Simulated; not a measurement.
## By hand: formation energy of BeS (zinc blende, F-43m) from the elements

Subject: the formation energy of BeS (zinc blende, F-43m) from the elements. Reaction: S (Fddd) + Be (hcp) → BeS (zinc blende). A negative value means that the right-hand side lies lower. The value is per atom of the solid.

BeS (zinc blende, F-43m), 2 atoms in the cell. Conventional cell: a = b = c = 4.816 Å, α = β = γ = 90.00°.

Method: PAW, neutral cells at 0 K with nuclei at rest, on structures from PBE+D3(BJ). The program runs with its default PAW set. Other levels take these structures. The lattices are those relaxed with PBE+D3(BJ), so at other levels the solids can be strained. Larger cells are relaxed from a start prepared with the learned potential CHGNet, on a coarser mesh till forces fall under 0.03 eV/Å, which some starts already meet. A dispersion term (D3(BJ), or D4 for r2SCAN) was computed beside these levels and is taken off wherever the name lacks it.

Total energies of the cells in eV, at zero smearing width. They compare only within one column; the weights balance every element.

```
cell               atoms  weight           PBE
-----------------  -----  ------  ------------
BeS (zinc blende)      2     +32    -996.95376
S (Fddd)              32      −1  -28864.72933
Be (hcp)               2     −16    -185.50520
```

PBE: 32 × (-996.95376) − (-28864.72933) − 16 × (-185.50520) = -69.708 eV; dividing by 64 atoms gives -1.09 eV/atom.

What follows from the PBE value: A formula unit of BeS has 2 atoms, so it forms with -1.0892 × 2 = -2.178 eV, or -210.1 kJ/mol at 96.485 kJ/mol per eV.
